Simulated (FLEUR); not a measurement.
FLEUR on DyAlCo4 (P-6m2, 6 atoms in the cell)

No slip was planted in this input, yet its SCF did not converge at the first settings. Method: DFT, PBEsol, all-electron FLAPW (FLEUR), scalar-relativistic valence.

This input was run:

```xml
<?xml version="1.0" encoding="UTF-8" standalone="no"?>
<fleurInput fleurInputVersion="0.39">
   <comment>
      DyAlCo4                                                                                             
   </comment>
   <calculationSetup>
      <cutoffs Kmax="3.8" Gmax="13.3" GmaxXC="13.3" numbands="0"/>
      <scfLoop itmax="80" minDistance="0.00001" maxIterBroyd="25" imix="Anderson" alpha="0.05" precondParam="0.0" spinf="2.0"/>
      <coreElectrons ctail="T" frcor="F" kcrel="0" coretail_lmax="0"/>
      <xcFunctional name="PBEs" relativisticCorrections="F"/>
      <magnetism jspins="2"/>
      <soc l_soc="F" theta="0.0" phi="0.0" spav="F"/>
      <expertModes spex="0" secvar="F"/>
      <geometryOptimization l_f="T" forcealpha="1.0" forcemix="BFGS" epsdisp="0.00001" epsforce="0.00001"/>
      <ldaU l_linMix="F" mixParam="0.05" spinf="1.0"/>
   </calculationSetup>
   <cell>
      <bzIntegration valenceElectrons="83.0" mode="hist" fermiSmearingEnergy="0.00367493">
         <kPointListSelection listName="default-1"/>
         <!-- k-points included here -->
         <xi:include xmlns:xi="http://www.w3.org/2001/XInclude" href="kpts.xml"> </xi:include>
      </bzIntegration>
      <!-- symmetry operations included here -->
      <xi:include xmlns:xi="http://www.w3.org/2001/XInclude" href="sym.xml"> </xi:include>
      <bulkLattice scale="1.0">
         <bravaisMatrix>
            <row-1>    9.5003330128000005     0.0000001200000000     0.0000000000000000</row-1>
            <row-2>   -4.7501666103000000     8.2275296734999994     0.0000000000000000</row-2>
            <row-3>    0.0000000000000000     0.0000000000000000     7.3217060752999998</row-3>
         </bravaisMatrix>
      </bulkLattice>
   </cell>
   <atomSpecies>
      <species name="Dysprosium5.000" element="Dy" atomicNumber="66">
         <mtSphere radius="2.68" gridPoints="925" logIncrement="0.014"/>
         <atomicCutoffs lmax="10" lnonsphr="8"/>
         <electronConfig flipSpins="F">
            <coreConfig>(1s1/2) (2s1/2) (2p1/2) (2p3/2) (3s1/2) (3p1/2) (3p3/2) (4s1/2) (3d3/2) (3d5/2) (4p1/2) (4p3/2) (4d3/2) (4d5/2)</coreConfig>
            <valenceConfig>(5s1/2) (5p1/2) (5p3/2) (6s1/2) (4f5/2) (4f7/2)</valenceConfig>
            <stateOccupation state="(4f5/2)" spinUp="3.0" spinDown="1.2857142857143"/>
            <stateOccupation state="(4f7/2)" spinUp="4.0" spinDown="1.7142857142857"/>
         </electronConfig>
         <energyParameters s="6" p="6" d="5" f="4"/>
         <lo type="SCLO" l="0" n="5" eDeriv="0"/>
         <lo type="SCLO" l="1" n="5" eDeriv="0"/>
      </species>
      <species name="Aluminum (Al)" element="Al" atomicNumber="13">
         <mtSphere radius="2.17" gridPoints="751" logIncrement="0.015"/>
         <atomicCutoffs lmax="8" lnonsphr="6"/>
         <electronConfig flipSpins="F">
            <coreConfig>(1s1/2) (2s1/2) (2p1/2) (2p3/2)</coreConfig>
            <valenceConfig>(3s1/2) (3p1/2) (3p3/2)</valenceConfig>
            <stateOccupation state="(3p1/2)" spinUp="0.1666666667" spinDown="0.1666666667"/>
            <stateOccupation state="(3p3/2)" spinUp="0.3333333333" spinDown="0.3333333333"/>
         </electronConfig>
         <energyParameters s="3" p="3" d="3" f="4"/>
      </species>
      <species name="Cobalt (Co3.000" element="Co" atomicNumber="27">
         <mtSphere radius="2.13" gridPoints="735" logIncrement="0.017"/>
         <atomicCutoffs lmax="8" lnonsphr="6"/>
         <electronConfig flipSpins="F">
            <coreConfig>(1s1/2) (2s1/2) (2p1/2) (2p3/2) (3s1/2)</coreConfig>
            <valenceConfig>(3p1/2) (3p3/2) (4s1/2) (3d3/2) (3d5/2)</valenceConfig>
            <stateOccupation state="(3d3/2)" spinUp="2.0" spinDown="0.8"/>
            <stateOccupation state="(3d5/2)" spinUp="3.0" spinDown="1.2"/>
         </electronConfig>
         <energyParameters s="4" p="4" d="3" f="4"/>
         <lo type="SCLO" l="1" n="3" eDeriv="0"/>
      </species>
   </atomSpecies>
   <atomGroups>
      <atomGroup species="Dysprosium5.000">
         <relPos label="                   1">.0000000000 .0000000000 .0000000000</relPos>
         <force calculate="T" relaxXYZ="TTT"/>
      </atomGroup>
      <atomGroup species="Aluminum (Al)">
         <relPos label="                   2">1.000/3.000 -1.000/3.000 .0000000000</relPos>
         <force calculate="T" relaxXYZ="TTT"/>
      </atomGroup>
      <atomGroup species="Cobalt (Co3.000">
         <relPos label="                   3">-1.000/3.000 1.000/3.000 .0000000000</relPos>
         <force calculate="T" relaxXYZ="TTT"/>
      </atomGroup>
      <atomGroup species="Cobalt (Co3.000">
         <relPos label="                   4">-.0050100000 .4974950000 1.000/2.000</relPos>
         <relPos label="                   5">-.4974950000 .0050100000 1.000/2.000</relPos>
         <relPos label="                   6">-.4974950000 .4974950000 1.000/2.000</relPos>
         <force calculate="T" relaxXYZ="TTT"/>
      </atomGroup>
   </atomGroups>
   <output dos="F" band="F" slice="F">
      <checks vchk="F" cdinf="F"/>
      <bandDOS minEnergy="-.5*Htr" maxEnergy="0.5*Htr" sigma="0.015" storeEVData="T"/>
      <vacuumDOS vacdos="F" integ="F" star="F" nstars="0" locx1="0.0" locy1="0.0" locx2="0.0" locy2="0.0" nstm="0" tworkf="0.0"/>
      <unfoldingBand unfoldBand="F" supercellX="1" supercellY="1" supercellZ="1"/>
      <plotting iplot="0" polar="F">
         <plot TwoD="T" vec1="  1.0  0.0  0.0" vec2="  0.0  1.0  0.0" vec3="  0.0  0.0  1.0" zero="  0.0  0.0  0.0" file="plot"/>
      </plotting>
      <chargeDensitySlicing numkpt="0" minEigenval="0.0" maxEigenval="0.0" nnne="0" pallst="F"/>
      <specialOutput eonly="F"/>
      <magneticCircularDichroism mcd="F" energyLo="-10.0" energyUp="0.0"/>
   </output>
  <!-- We include the file relax.xml here to enable relaxations (see documentation) -->
  <xi:include xmlns:xi="http://www.w3.org/2001/XInclude" href="relax.xml"> <xi:fallback/> </xi:include>
</fleurInput>

<!--
Command line when calling inpgen (only for documentation purposes):
inpgen -f inp.txt

Initial (original) inpgen input (only for documentation purposes):
DyAlCo4
&input film=f /
9.5003330128 0.0000001200 0.0000000000
-4.7501666103 8.2275296735 0.0000000000
0.0000000000 0.0000000000 7.3217060753
1.0
1.0 1.0 1.0

6
66 0.0000000000 0.0000000000 0.0000000000 : 5.00
13 0.3333333333 0.6666666667 0.0000000000 : 0.00
27 0.6666666667 0.3333333333 -0.0000000000 : 3.00
27 0.9949900000 0.4974950000 0.5000000000 : 3.00
27 0.5025050000 0.0050100000 0.5000000000 : 3.00
27 0.5025050000 0.4974950000 0.5000000000 : 3.00

&comp jspins=2 /
&exco xctyp='PBEs' /
&kpt div1=5 div2=5 div3=6 gamma=t /
&end /
-->
```

Output (repeated stretches shortened):

```
 Iteration:     1   Distance:     191.47313590 me/bohr^3
 Iteration:     2   Distance:     125.00472843 me/bohr^3
 Iteration:     3   Distance:      83.76633724 me/bohr^3
 Iteration:     4   Distance:     197.44677675 me/bohr^3
 Iteration:     5   Distance:     197.70780809 me/bohr^3
   [... 71 lines left out ...]
 Iteration:    77   Distance:       0.16109723 me/bohr^3
 Iteration:    78   Distance:       0.11237611 me/bohr^3
 Iteration:    79   Distance:       0.10335120 me/bohr^3
 Iteration:    80   Distance:       0.10951036 me/bohr^3
 Run finished successfully
 Stop message:
   all done

[file out, last iteration]
             iter=     80
[...]
          total density-effective poten   -3.0034783673E+04
          total charge density-energy d   -5.1236327037E+02
 Updated energy parameters for spin:           1
 Updated energy parameters for spin:           2
[...]
 fermi energy and band-weighting factors:
   [... 5 lines left out ...]

[...]
FERMIE:
   [... lines left out ...]
          first approx. to ef    (T=0)  :   0.347654 htr   (energy of the highest occ. eigenvalue)
FERHIS:  Fermi-Energy by histogram:
          bandgap                     :   0.000021 htr
          charge neutrality (T=0)     :   0.026667    (zero if the highest occ. eigenvalue is "entirely" occupied)
     EF_NEWTON:  Adjust Fermi-Energy by Newton-Method.
 Direct bandgap for spin            1 :    1.6347489794595882E-003  Htr
 Direct bandgap for spin            2 :    1.3932202266407345E-003  Htr
 ---->    free energy=                    -17975.6822687961 htr
   [... lines left out ...]
                       FX_TOT= 0.000000 FY_TOT= 0.000000 FZ_TOT= 0.000000
 TOTAL FORCE FOR ATOM TYPE=  2  X=  4.750   Y= -2.743   Z=  0.000
                       FX_TOT= 0.000000 FY_TOT= 0.000000 FZ_TOT= 0.000000
 TOTAL FORCE FOR ATOM TYPE=  3  X= -4.750   Y=  2.743   Z=  0.000
                       FX_TOT= 0.000000 FY_TOT= 0.000000 FZ_TOT= 0.000000
 TOTAL FORCE FOR ATOM TYPE=  4  X= -2.411   Y=  4.093   Z=  3.661
                       FX_TOT=-0.001997 FY_TOT=-0.001153 FZ_TOT= 0.000000
No new postions, force convergence required= 0.00001; max force distance= 0.00022
---->    distance of charge densities for spin  1                 it=   80:     0.056105 me/bohr**3
---->    distance of charge densities for spin  2                 it=   80:     0.072844 me/bohr**3
---->    distance of charge densities for it=   80:     0.070111 me/bohr**3
---->    distance of spin densities for it=   80:     0.109510 me/bohr**3
GENERALIZED ANDERSON MIXING: alpha=   0.05000 History-length=7
     ******* it= 80  is completed********
```

Question: Which changes of the SCF settings fix it?

Answer: This is not unique; one that fits is Convergence came with: alpha: 0.05 → 0.1.

```json
[
 {"change": "alpha: 0.05 → 0.1", "ending": "converged", "iterations": "62", "energy (eV/atom)": "-81524.4559", "net moment (μB/atom)": "1.52"}
]
```

The starting cell comes from a database of computed structures (which also holds hypothetical and non-ambient phases and stackings), without a prior relaxation at this level. Spin-orbit coupling is off, and no U acts on the Dy 4f shell. The converged run has the Dy spin moment (4.64 μB) parallel to those of Co; the antiparallel order, usual for heavy rare earths with cobalt, was not tried, so the energy and net moment need not be those of the ground state. The two runs also differ in state: at its last iteration the unconverged one had almost no net moment on Dy (-0.13 μB) and a higher energy.
